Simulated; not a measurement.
Reference: AlAs (F-43m), r2SCAN with spin-orbit coupling, rigid bands (plane waves, PAW); axes and stresses refer to this cell.

```yaml
crystal:
  lattice:
    - [0.00000, 2.83888, 2.83888]
    - [2.83888, 0.00000, 2.83888]
    - [2.83888, 2.83888, 0.00000]
  atoms:
    - { symbol: Al, position: [0.00000, 0.00000, 0.00000] }
    - { symbol: As, position: [0.75000, 0.75000, 0.75000] }
```

* **band gap**: 1.72 eV
* **Seebeck coefficient, n-type 1e19 cm⁻³**: -264 μV/K
* **Seebeck coefficient, p-type 1e19 cm⁻³**: 304 μV/K

**Question.** Change: uniaxial stress along [111] of 1 GPa (compression positive). What happens to band gap, Seebeck coefficient, n-type 1e19 cm⁻³, Seebeck coefficient, p-type 1e19 cm⁻³?

**Answer.** band gap moves little, to 1.68 eV; Seebeck coefficient, n-type 1e19 cm⁻³ moves little, to -264 μV/K; Seebeck coefficient, p-type 1e19 cm⁻³ shrinks to 287 μV/K.

**Question.** Change: uniaxial stress along [111] of 2 GPa (compression positive). What happens to band gap, Seebeck coefficient, n-type 1e19 cm⁻³, Seebeck coefficient, p-type 1e19 cm⁻³?

**Answer.** band gap shrinks to 1.63 eV; Seebeck coefficient, n-type 1e19 cm⁻³ moves little, to -264 μV/K; Seebeck coefficient, p-type 1e19 cm⁻³ drops to 252 μV/K.

Seebeck coefficients are for the stated density at 300 K, with one relaxation time for all states and whether or not that doping can be reached. Stresses and pressures are the targets of the relaxation.  The structure type is held under load, also where the real crystal would transform.
